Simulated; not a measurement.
```yaml
crystal:
  lattice:
    - [4.60627, 0.00000, 0.00000]
    - [-2.30313, 3.98914, 0.00000]
    - [0.00000, 0.00000, 33.77404]
  atoms:
    - { symbol: Mg, position: [0.00000, 0.00000, 0.99994] }
    - { symbol: Te, position: [0.00000, 0.00000, 0.08348] }
    - { symbol: Mg, position: [0.66667, 0.33333, 0.11088] }
    - { symbol: Te, position: [0.66667, 0.33333, 0.19444] }
    - { symbol: Mg, position: [0.33333, 0.66667, 0.22220] }
    - { symbol: Te, position: [0.33333, 0.66667, 0.30573] }
    - { symbol: Mg, position: [0.66667, 0.33333, 0.33327] }
    - { symbol: Te, position: [0.66667, 0.33333, 0.41681] }
    - { symbol: Mg, position: [0.33333, 0.66667, 0.44422] }
    - { symbol: Te, position: [0.33333, 0.66667, 0.52777] }
    - { symbol: Mg, position: [0.00000, 0.00000, 0.55553] }
    - { symbol: Te, position: [0.00000, 0.00000, 0.63906] }
    - { symbol: Mg, position: [0.33333, 0.66667, 0.66660] }
    - { symbol: Te, position: [0.33333, 0.66667, 0.75014] }
    - { symbol: Mg, position: [0.00000, 0.00000, 0.77755] }
    - { symbol: Te, position: [0.00000, 0.00000, 0.86111] }
    - { symbol: Mg, position: [0.66667, 0.33333, 0.88887] }
    - { symbol: Te, position: [0.66667, 0.33333, 0.97239] }
```

Calculation: PBE (plane waves to 420 eV, PAW). Spin–orbit coupling is left out; with elements this heavy it can move edges by tenths of an eV. Its k-point mesh 9×9×2, Fermi–Dirac width 0.01 eV.

Task: Which polytype is this, and how does it compare with the cubic form?

Result: MgTe 9R (hch), stacking ACBCBABAC, hexagonality 67 %, space group R3m (a stacking that need not occur in nature); -0.7 meV/atom against 3C, layer spacing over a = 0.8147 (ideal 0.8165), PBE gap 2.36 eV.
